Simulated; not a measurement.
Adsorption energy and surface dipole of F on the (111) surface of silicon (2x2 Si adatom at T4; a constructed slab, bottom: 4 F on 4 bottom sites), one in a cell of 52 Å², started at the site 'top Si #2', worked from the runs' numbers; total energies count from the potentials' own zero.

Method: PBE (plane waves to 420 eV, PAW).

Slab: 38 atoms, 13.0 Å thick at the start counting caps and adatom but not the adsorbate (thin: gaps and levels are the slab's own); k 3x3x1, smearing 0.01 eV, dipole-corrected; 20 atoms held, the rest relaxed; start symmetry kept, larger cells not searched; spin-polarised, ending with about 1.0 μB a cell; orders that need a larger cell were not tried, no spin-orbit, no U, no dispersion correction. At the end F is bonded on top of the Si rest atom (Si–F 1.64 Å), not to the adatom. In PBE it is, or lies within 0.03 eV of, the lowest of the starts that converged.

| quantity | value |
|---|---|
| slab with the adsorbate | -25023.696 eV |
| clean slab, same cell and mesh | -24213.677 eV |
| reference, ½ F2(g) | -805.593 eV |
| area of the cell | 51.82 Å² |
| change of the step from the bottom to the top vacuum level | 0.321 eV |

Q: What is the adsorption energy against this reference?

A: E(slab + adsorbate) − E(slab) − E(reference) = -4.43 eV, so in this state the adsorbate is more stable than in the reference, at a coverage of 1.93 a nm².

Q: What dipole does adsorption add to the slab along the outward normal (Helmholtz relation, ε₀ = 0.005526 e/(V·Å))?

A: p = −ε₀·A·ΔV = -0.092 e·Å = -0.44 D; its negative end points to the vacuum, which raises the vacuum level.
